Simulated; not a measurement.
Base system: CaF₂ in the fluorite structure (space group Fm-3m, No. 225).

```
CELL_PARAMETERS angstrom
      0.00000     2.75548     2.75548
      2.75548     0.00000     2.75548
      2.75548     2.75548     0.00000
ATOMIC_POSITIONS crystal
  Ca 0.00000 0.00000 0.00000
  F  0.25000 0.25000 0.25000
  F  0.75000 0.75000 0.75000
```

Cartesian axes are those of the cell as printed.

All numbers come from PBE (plane waves to 420 eV, PAW, without spin-orbit coupling).

Base values:

Volume per atom: 13.95 Å³
Electron mass: 0.55 mₑ (at Γ)

It is then changed as follows: biaxial strain +4.53 %, plane normal [111], relaxed out of plane (Cartesian); in-plane vectors clamped, the third vector and the atoms free.

Task: What happens to the volume per atom and electron mass?

Result: The volume per atom rises by 0.68 Å³, from 13.95 Å³ to 14.63 Å³; the electron mass goes from 0.55 mₑ (at Γ) to 0.57 mₑ out of plane, 0.54 mₑ in plane (at Γ).

The levels and masses belong to the bands next to the band gap. Effective masses come from finite differences of ±0.01 Å⁻¹. No phonon test of stability was made.

The program is a quantum-chemistry and plane-wave code.
